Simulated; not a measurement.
The starting structures come from a database of crystals and need not be the phases stable at ambient conditions.

 Where the default PAW files enter, the runs use the earlier of the program's two default sets.

The decay constant κ of evanescent states in the gap governs leakage through a thin film.

Here is the system:

```
Pb2YO6Sb
1.0
    5.93691     0.00000     0.00000
    2.96846     5.17612     0.00000
    0.00000     3.33219     9.75836
Y Sb Pb O
2 2 4 12
Direct
  0.25249   0.00000   0.25000
  0.74751   0.00000   0.75000
  0.50000   0.50000   0.00000
  0.00000   0.50000   0.50000
  0.91880   0.73500   0.12730
  0.08120   0.26500   0.87270
  0.65380   0.26500   0.37270
  0.34620   0.73500   0.62730
  0.30942   0.79614   0.08706
  0.69058   0.20386   0.91294
  0.10556   0.20386   0.41294
  0.89444   0.79614   0.58706
  0.18363   0.70606   0.85043
  0.81637   0.29394   0.14957
  0.88969   0.29394   0.64957
  0.11031   0.70606   0.35043
  0.35920   0.31146   0.61576
  0.64080   0.68854   0.38424
  0.67066   0.68854   0.88424
  0.32934   0.31146   0.11576
```

Space group of this cell: C2/c. The cell is taken as given; by r2SCAN its mean pressure is -5.2 GPa.

Transport runs along the normal of the first two printed cell vectors.

The gap is the functional's own, uncorrected, and κ follows it; spin-orbit coupling is left out. Mid-gap values are interpolated between the computed energies.

Question: Estimate the band gap and the smallest decay constant κ at mid-gap that the program with r2SCAN returns for this system.

Answer: Gap 3.26 eV on a 6×6×4 mesh; κ = 0.309 1/Å, at (0.000, 0.500) of the in-plane reciprocal vectors. At the zone centre, at the nearest computed energy, the slowest state has κ = 0.35 1/Å.
